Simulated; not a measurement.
**PBE against PBEsol: tetragonal I4/mmm La3Ni2O7, pressure 1.5 GPa**

Start from La3Ni2O7 (space group I4/mmm, No. 139; a = 3.8430 Å, c = 20.3309 Å; non-magnetic; the bilayer nickelate held in its tetragonal high-pressure symmetry; at low pressure the real compound is orthorhombic, with tilted octahedra).

(Cell as relaxed with PBE.)

Levels (PAW): PBE (420 eV, scalar-relativistic without spin-orbit coupling); PBEsol (420 eV, scalar-relativistic without spin-orbit coupling).

Each level relaxes its own structure.

```tsv
base	PBE	PBEsol
volume per atom	12.51 Å³	11.99 Å³
lattice parameter a	3.843 Å	3.792 Å
band gap	zero	zero
```

Perturbation: a hydrostatic pressure of 1.5 GPa.

```json
[
 {"quantity": "volume per atom", "PBE": "12.40 Å³", "PBEsol": "?"},
 {"quantity": "c/a ratio", "PBE": "5.291", "PBEsol": "?"}
]
```

Q: Given the PBE results, estimate those of PBEsol.

A: 
- volume per atom, PBEsol: 11.89 Å³
- c/a ratio, PBEsol: 5.278

PBE's volume per atom lies 0.51 Å³ above PBEsol's (4.3 %); PBE's c/a ratio lies 0.013 above PBEsol's. Neither level is exact; PBEsol is the comparison here, not a measurement.

Load acts through the strain it causes; cell and atoms are relaxed under it. Whether these cells are dynamically stable was not tested. Starting moments died away, wholly or in part, for the base; another magnetic solution may exist. No Hubbard U is applied and the magnetic state is the run's own (La3Ni2O7 not spin-polarised; La3Ni2O7 non-magnetic); other magnetic orders, which need larger cells, were not tried and can change the gap. The final runs are not spin-polarised. An odd electron count without spin: La3Ni2O7.
